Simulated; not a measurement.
Start from CaS in the rock salt structure (space group Fm-3m, No. 225; a = 5.7120 Å). Axes: x, y, z lie along the cube axes.

Structures relaxed with PBE, no SOC.

Base:

Simulated powder pattern, Co Kα, λ = 1.79026 Å (kinematic, ideal powder, no thermal factors, no anomalous dispersion; the 10 strongest lines at most, above 2 %, up to 2θ = 90°):

```
2θ (°)  I/Imax (%)    hkl
------  ----------  -----
31.50          2.5  (111)
36.53          100  (200)
52.62           65  (220)
65.76           21  (222)
77.63          9.7  (400)
88.99           28  (420)
```

It is then changed as follows: the cell is compressed by 3.00 % along z with no lateral relaxation; the atoms relax in the strained cell.

After the change:

Simulated powder pattern, Co Kα, λ = 1.79026 Å (kinematic, ideal powder, no thermal factors, no anomalous dispersion; the 10 strongest lines at most, above 2 %, up to 2θ = 90°):

```tsv
2θ (°)	I/Imax (%)	hkl
31.84	3.7	(111)
36.53	100	(200)
37.70	46	(002)
52.62	32	(220)
53.51	61	(202)
66.53	31	(222)
77.63	9.7	(400)
80.52	4.4	(004)
88.99	14	(420)
89.69	14	(402)
```

The indices refer to the base's conventional cell; one index is shown for lines that coincide. The space group is now I4/mmm (No. 139).

Whether these cells are dynamically stable was not tested.
